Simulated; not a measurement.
The starting structures come from a database of crystals and need not be the phases stable at ambient conditions.

## Evanescent states of LaBiS$_{2}$O (P4/nmm, not sure to be the ambient phase, 10 atoms a cell, 22.5 Å³ an atom) along the normal of (110)

Method: r2SCAN (plane waves, PAW).

No gap correction and no spin-orbit coupling.

Energies count from the valence-band top; κ is the least over a 6×4 mesh across the current.

| E (eV) | κ (1/Å) | where |
|---|---|---|
| 0.04 | 0.024 | off Γ |
| 0.10 | 0.051 | off Γ |
| 0.17 | 0.064 | off Γ |
| 0.24 | … | off Γ |
| 0.32 | … | off Γ |
| 0.39 | … | off Γ |
| 0.46 | … | off Γ |
| 0.53 | … | off Γ |
| 0.59 | … | off Γ |
| 0.67 | … | off Γ |
| 0.73 | … | off Γ |
| 0.81 | … | off Γ |
| 0.88 | 0.065 | off Γ |
| 0.94 | 0.056 | off Γ |
| 1.01 | 0.042 | off Γ |

What belongs in the gaps?


- 0.24, κ (1/Å): 0.072
- 0.32, κ (1/Å): 0.077
- 0.39, κ (1/Å): 0.080
- 0.46, κ (1/Å): 0.081
- 0.53, κ (1/Å): 0.082
- 0.59, κ (1/Å): 0.081
- 0.67, κ (1/Å): 0.079
- 0.73, κ (1/Å): 0.076
- 0.81, κ (1/Å): 0.071
